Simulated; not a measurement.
**Si (diamond structure), cut as [110] fin, 6.43 nm by 1.93 nm, 4 periods a cell, H-ended**

Level of theory: PBE, support functions at accuracy medium on the grid of 420 eV (PAW).

Basis: localised support functions (accuracy medium) on a full density matrix. k-points: zone centre alone; occupations: fixed; spin polarisation not allowed. Scalar-relativistic, no spin-orbit coupling.

 The period along the axis is held at the bulk value.

Levels round the gap, from the highest filled one. The participation number counts the atoms that a level spreads over, the last column its weight on the ending and the atoms that carry it.

```csv
level,E (eV),participation number,weight
"filled, level 2221",(withheld),537,0.17
"filled, level 2222",-0.23,646,0.08
"filled, level 2223",-0.21,549,0.03
"filled, level 2224",-0.18,613,0.08
"filled, level 2225",-0.15,535,0.09
"filled, level 2226",-0.08,533,0.03
"filled, level 2227",-0.08,525,0.09
"filled, level 2228",0.00,519,0.02
"empty, level 2229",(withheld),645,0.06
"empty, level 2230",0.84,574,0.04
"empty, level 2231",0.85,540,0.03
"empty, level 2232",0.85,695,0.07
"empty, level 2233",0.88,749,0.08
"empty, level 2234",0.91,789,0.08
"empty, level 2235",0.97,812,0.09
"empty, level 2236",(withheld),580,0.07
```

Task: Complete the blanks.

Result: 
- empty, level 2229, E (eV): 0.84
- empty, level 2236, E (eV): 0.98
- filled, level 2221, E (eV): -0.25
